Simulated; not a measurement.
**A computed series for BN: point defects**

Start from an 8-atom supercell of BN in the zinc blende structure (space group F-43m, No. 216; a = 3.624 Å) at its relaxed geometry.

One neutral defect a cell, atoms relaxed at fixed cell. The H interstitial starts in the tetrahedral hole whose nearest neighbours are four N atoms.

Method: PBE (PAW; 420 eV plane waves; spin-orbit coupling left out), earlier PAW set.

```json
[
 {"case": "perfect supercell", "pressure": "0.0 GPa", "largest displacement of a host atom from its site in the perfect cell": "–"},
 {"case": "B vacancy, symmetric start", "pressure": "4.9 GPa", "largest displacement of a host atom from its site in the perfect cell": "0.11 Å"},
 {"case": "H interstitial (started 1.57 Å from the nearest host atom)", "pressure": "___", "largest displacement of a host atom from its site in the perfect cell": "___"},
 {"case": "N vacancy, symmetric start", "pressure": "-3.7 GPa", "largest displacement of a host atom from its site in the perfect cell": "0.08 Å"}
]
```

What belongs in the blanks?


- H interstitial (started 1.57 Å from the nearest host atom), pressure: 26.3 GPa
- H interstitial (started 1.57 Å from the nearest host atom), largest displacement of a host atom from its site in the perfect cell: 0.03 Å

Perfect BN is non-magnetic; the magnetic state of each defect cell is the one reached from the starting moments. In so small a cell the defect repeats every few ångströms: this is an ordered compound, not a dilute defect. The mesh was chosen for an insulator and is coarse for the gapless case. Defects with a symmetric start kept the site's symmetry and may sit on a saddle; the others started slightly shaken. Starting moments died away, wholly or in part, for N vacancy; another magnetic solution may exist.
